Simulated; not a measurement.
Output of an unnamed-code run (abridged):

```
WARN dft: RAYON_NUM_THREADS=1 ignored (pool sized by the plan → 1); use --threads N
basis.fft_grid_basis auto: the FFT boxes are laid along the combinations [[1, -1, 0], [0, 1, 0], [0, 0, 1]] of the cell's own vectors, 2.898, 11.400 and 2.898 …
Pseudopotentials: kind: paw
Pseudopotential: Ti, paw, valence charge 12
Pseudopotential: Ru, paw, valence charge 16
Crystal: 5 atoms, lattice volume = 86.966 Å³
Basis set: ecut = 420 eV, 1673 PW (Γ), FFT grids on a1−a2, a2, a3, exchange–correlation on 40×160×40 points (8 copies of the dense FFT grid, shifted against one another)
Bands: 39, of which v1, the nominal top of the filled ones, is band 32 counted from 1 (31 counted from 0)
Symmetry: 8 space group operations
Space group: Fmmm (ITA 69), of the structure as read, at distance tolerance 4.4e-5 Å
k-points: 125 of 729
PAW frozen core: Ti, regenerated for the run's functional, and the local potential with it
PAW frozen core: Ru, regenerated for the run's functional, and the local potential with it
Initial density: superposition of atomic densities (chi_scale 0.1, normalization cell, long waves of neutral atoms (reshape's long-wave potential 2.14 eV rms, cloud 3.06 Å wide))
Initial wavefunctions: pseudopotential atomic-orbital guess
Eigensolver: davidson
Functional: x = pbesol(κ = 0.804, μ = 0.12345679012345678), c = pbesol(β = 0.046)
SCF iter   1: F=—  HF=-15738.201987 eV  |F-HF|=—  |Δ(HF+E_count)|=         —  Δρ=3.19e-1  dr2=7.93e2  ethr=3.10e-3  ⟨swp⟩=4.4  Hψ=15949  notcnv=0
all-band conjugate gradients solve this SCF's bands
preconditioner: auto → Kerker (q_TF=auto, 2.592 Å⁻¹)
SCF iter   2: F=—  HF=-15714.657350 eV  |F-HF|=—  |Δ(HF+E_count)|=    2.35e1  Δρ=1.15e-1  dr2=3.84e1  ethr=3.10e-3  ⟨swp⟩=8.3  Hψ=25294  notcnv=0  defer=57
SCF iter   3: F=—  HF=-15712.801605 eV  |F-HF|=—  |Δ(HF+E_count)|=    1.86e0  Δρ=4.67e-2  dr2=7.73e0  ethr=3.10e-3  ⟨swp⟩=4.7  Hψ=11436  notcnv=0  defer=124
SCF iter   4: F=—  HF=-15712.482234 eV  |F-HF|=—  |Δ(HF+E_count)|=   3.19e-1  Δρ=1.77e-2  dr2=1.01e0  ethr=3.10e-3  ⟨swp⟩=5.6  Hψ=10545  notcnv=0  defer=116
SCF iter   5: F=—  HF=-15712.469902 eV  |F-HF|=—  |Δ(HF+E_count)|=   1.23e-2  Δρ=1.15e-2  dr2=7.60e-1  ethr=1.58e-3  ⟨swp⟩=4.6  Hψ=7275  notcnv=0  defer=84
SCF iter   6: F=—  HF=-15712.454529 eV  |F-HF|=—  |Δ(HF+E_count)|=   1.54e-2  Δρ=7.74e-3  dr2=3.43e-1  ethr=1.19e-3  ⟨swp⟩=1.5  Hψ=5420  notcnv=0  defer=67
SCF iter   7: F=—  HF=-15712.445640 eV  |F-HF|=—  |Δ(HF+E_count)|=   8.89e-3  Δρ=3.23e-3  dr2=5.26e-2  ethr=5.35e-4  ⟨swp⟩=1.1  Hψ=4907  notcnv=0  defer=66
   [... 2 lines left out ...]
SCF iter  10: F=—  HF=-15712.445522 eV  |F-HF|=—  |Δ(HF+E_count)|=   1.32e-3  Δρ=3.55e-4  dr2=3.46e-4  ethr=1.32e-8  ⟨swp⟩=2.9  Hψ=8695  notcnv=0  defer=69
SCF iter  11: F=—  HF=-15712.445512 eV  |F-HF|=—  |Δ(HF+E_count)|=   9.62e-6  Δρ=2.36e-4  dr2=1.36e-4  ethr=1.32e-8  ⟨swp⟩=2.1  Hψ=6068  notcnv=0  defer=70
SCF iter  12: F=—  HF=-15712.445508 eV  |F-HF|=—  |Δ(HF+E_count)|=   3.97e-6  Δρ=1.66e-4  dr2=8.03e-5  ethr=1.32e-8  ⟨swp⟩=2.0  Hψ=5893  notcnv=0  defer=69
SCF iter  13: F=—  HF=-15712.445504 eV  |F-HF|=—  |Δ(HF+E_count)|=   3.65e-6  Δρ=4.24e-5  dr2=6.24e-6  ethr=1.32e-8  ⟨swp⟩=2.1  Hψ=5665  notcnv=0  defer=69
SCF iter  14: F=—  HF=-15712.445504 eV  |F-HF|=—  |Δ(HF+E_count)|=   2.63e-7  Δρ=7.32e-6  dr2=2.35e-7  ethr=9.75e-9  ⟨swp⟩=1.1  Hψ=4834  notcnv=0  defer=69
SCF iter  15: F=-15712.445504 eV  HF=-15712.445504 eV  |F-HF|=3.04e-9  |Δ(HF+E_count)|=   4.30e-9  Δρ=1.75e-6  dr2=3.54e-9  ethr=1.56e-10  ⟨swp⟩=12.8  Hψ=23290  notcnv=0
the search or the solves at the SCF's close seem to have found levels that the self-consistency loop had missed (the run counts 1) …
SCF 1 converged in 15 iterations: F = -15712.445504 eV  dr2 = 3.54e-9
SCF converged after 15 iterations
Free energy (F): -15712.445504 eV
Harris-Foulkes:  -15712.445504 eV  (|F-HF|=3.04e-9)
Internal energy: -15712.364890 eV  (E = F + TS)
E sigma→0 (E₀):  -15712.405197 eV
Entropy (-TS):   -0.080614 eV (-16.123 meV/atom)
Fermi energy:    13.793752 eV
--- Per-component energies (eV) ---
  E_band       = -801.412261
  E_kinetic    = 1575.068830
  E_local      = -5773.886276  (includes V_loc(G=0)·N_el)
  E_nonlocal   = 662.776127
  E_hartree    = 2251.902941
  E_xc         = -626.421510
  E_vxc        = -789.570890  (∫ρ·V_xc dr)
  E_paw        = -7508.280896  (= ΣΔE_a)
  E_vpaw       = -979.607413  (= ΣTr[D̂ρ^β])
  E_aug_tail   = 0.000323  (compensation charges beyond the density's cutoff)
  E_ewald      = -6294.335265
  E_core_change = 0.810835  (= ΣΔE_core)
  E_smearing   = -0.080614  (= −TS)
  E_closure    = 0.000000  (closes the sum)
  Σ components = -15712.445504   (vs F -15712.445504, Δ=0.00e0)
--- Forces (eV/Å), atoms counted from 1 ---
  atom   1  Ti     0.00000000     0.00000000     0.56736041
  atom   2  Ti     0.00000000     0.00000000    -0.56736041
  atom   3  Ti     0.00000000     0.00000000    -0.01830343
  atom   4  Ti     0.00000000     0.00000000     0.01830343
  atom   5  Ru     0.00000000     0.00000000    -0.00000000
  max |Σ_I F_I| component: 1.11e-16 eV/Å
--- Stress (GPa, compression-positive) ---
      -13.015857       0.000000       0.000000
        0.000000     -11.902365       0.000000
        0.000000       0.000000     -13.151870
  P = ⅓ Tr σ = -12.6900 GPa (-126.900 kbar)
  The stress holds the Pulay correction. Without it, at fixed plane waves, as pw.x and ABINIT print it: P = -12.7452 GPa
--- Band table (eV; the first three rows and the last of 125) ---
  k-point 0: bands = ["-58.7254", "-42.7527", "-42.7514", "-42.5729", "-42.5217", "-28.7582", "-28.6536", "-28.4962", "-19.2317", "-19.1407", "-18.9495", "-18.9219", "-18.9121", "-18.8477", "-18.8476", "-18.7468", "-18.7214", "-18.6671", "-18.6221", [...]
  k-point 1: bands = ["-58.7221", "-42.7457", "-42.7445", "-42.5652", "-42.5170", "-28.7544", "-28.6742", "-28.5141", "-19.2131", "-19.1394", "-18.9844", "-18.9549", "-18.9147", "-18.8690", "-18.8678", "-18.7824", "-18.7136", "-18.6984", "-18.6404", [...]
  k-point 2: bands = ["-58.7136", "-42.7277", "-42.7270", "-42.5452", "-42.5057", "-28.7449", "-28.7379", "-28.5473", "-19.1693", "-19.1415", "-19.0820", "-19.0615", "-18.9610", "-18.8978", "-18.8820", "-18.8633", "-18.7859", "-18.7256", "-18.6700", [...]
  k-point 124: bands = ["-58.7221", "-42.7463", "-42.7439", "-42.5653", "-42.5170", "-28.7544", "-28.6742", "-28.5141", "-19.2013", "-19.1585", "-18.9728", "-18.9531", "-18.9186", "-18.8688", "-18.8682", "-18.7846", "-18.7140", "-18.6978", [...]
```

The structure:

```
CELL_PARAMETERS angstrom
      0.00000     2.42301    11.28828
      1.58978     0.00000    11.28828
      1.58978     2.42301     0.00000
ATOMIC_POSITIONS crystal
  Ti 0.40962 0.40962 0.59038
  Ti 0.59038 0.59038 0.40962
  Ti 0.80307 0.80307 0.19693
  Ti 0.19693 0.19693 0.80307
  Ru 0.00000 0.00000 0.00000
```

Q: Reconstruct the input of this run.

A: Other spellings and defaults could give the same log, and not every line can be read from it. The input that was run (DFT, PBEsol, plane waves, PAW files made with PBE):

Unnamed-code input:
```yaml
crystal:
  lattice:
    - [0.000000, 2.423011, 11.288278]
    - [1.589779, 0.000000, 11.288278]
    - [1.589779, 2.423011, 0.000000]
  atoms:
    - { symbol: Ti, position: [0.409620, 0.409620, 0.590380] }
    - { symbol: Ti, position: [0.590380, 0.590380, 0.409620] }
    - { symbol: Ti, position: [0.803070, 0.803070, 0.196930] }
    - { symbol: Ti, position: [0.196930, 0.196930, 0.803070] }
    - { symbol: Ru, position: [0.000000, 0.000000, 0.000000] }
basis:
  ecutwfc: 420.0
kpoints:
  mp_grid:
    grid: [9, 9, 9]
hamiltonian:
  xc: pbesol
  pseudopotentials:
    paw: { folder: ./paw }
    kind: paw
scf:
  occupations:
    method: gaussian
    width: 0.136
output:
  forces: true
  eigenvalues: true
  stress: true
```

The starting cell comes from a database of computed structures (which also holds hypothetical and non-ambient phases and stackings), without a prior relaxation at this level. Its lattice was rescaled by a random factor within 2.5 % of one. Spin polarisation is off. With a pressure of about -13 GPa the cell is away from its equilibrium volume at this level. The unnamed code's pressure includes its estimate of the finite-basis (Pulay) stress.

The unnamed code is an electronic-structure program.
